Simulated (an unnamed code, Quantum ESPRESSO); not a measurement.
An unnamed-code input for a self-consistent single point of NbFeB (P-6m2, 3 atoms in the cell) (DFT, PBEsol, plane waves, PAW files made with PBE):

Unnamed-code input:
```yaml
crystal:
  lattice:
    - [3.685030, 0.000000, 0.000000]
    - [-1.842515, 3.191330, 0.000000]
    - [0.000000, 0.000000, 2.958040]
  atoms:
    - { symbol: Nb, position: [0.000000, 0.000000, 0.000000] }
    - { symbol: Fe, position: [0.333333, 0.666667, 0.500000] }
    - { symbol: B, position: [0.666667, 0.333333, 0.500000] }
kpoints:
  mp_grid:
    grid: [14, 14, 15]
hamiltonian:
  xc: pbesol
  pseudopotentials:
    paw: { folder: ./paw }
    kind: paw
scf:
  occupations:
    method: fermi_dirac
    width: 0.01 Ry
output:
  forces: true
  eigenvalues: true
  stress: true
```

Task: Give the Quantum ESPRESSO input for the same structure, mesh, smearing and functional.

Result: This is the input that was run; spellings and numerical settings could be chosen otherwise.

```fortran
&control
  calculation = 'scf'
  prefix = 'scf'
  outdir = './out'
  pseudo_dir = './'
  tprnfor = .true.
  tstress = .true.
/
&system
  ibrav = 4
  celldm(1) = 6.96369790
  celldm(3) = 0.8027179729
  nat = 3
  ntyp = 3
  ecutwfc = 50
  ecutrho = 400
  occupations = 'smearing'
  smearing = 'fd'
  degauss = 0.0099958
/
&electrons
  conv_thr = 1.0e-11
  mixing_beta = 0.5
/
ATOMIC_SPECIES
Nb    92.9064  nb_pbesol_v1.uspp.F.UPF
Fe    55.8450  fe_pbesol_v1.5.uspp.F.UPF
B     10.8100  b_pbesol_v1.4.uspp.F.UPF
ATOMIC_POSITIONS crystal
Nb    0.00000000    0.00000000    0.00000000
Fe    0.33333333    0.66666667    0.50000000
B     0.66666667    0.33333333    0.50000000
K_POINTS automatic
14 14 15  0 0 0
```

Basis, cutoffs, solver keys and any potentials are the target program's own. This input uses DFT, PBEsol, plane waves, GBRV 1.5 ultrasoft (PBESOL) pseudopotentials. The width in Ry is rounded to four decimals. Both were run: pressure -9.12 GPa in the unnamed code and -9.41 in Quantum ESPRESSO. The unnamed code's pressure is the one without its finite-basis correction.

On Quantum ESPRESSO: the starting cell comes from a database of computed structures (which also holds hypothetical and non-ambient phases and stackings), without a prior relaxation at this level. Spin polarisation is off. With a pressure of about -9 GPa the cell is away from its equilibrium volume at this level.

On the unnamed code: the starting cell comes from a database of computed structures (which also holds hypothetical and non-ambient phases and stackings), without a prior relaxation at this level. Spin polarisation is off. With a pressure of about -9 GPa the cell is away from its equilibrium volume at this level.
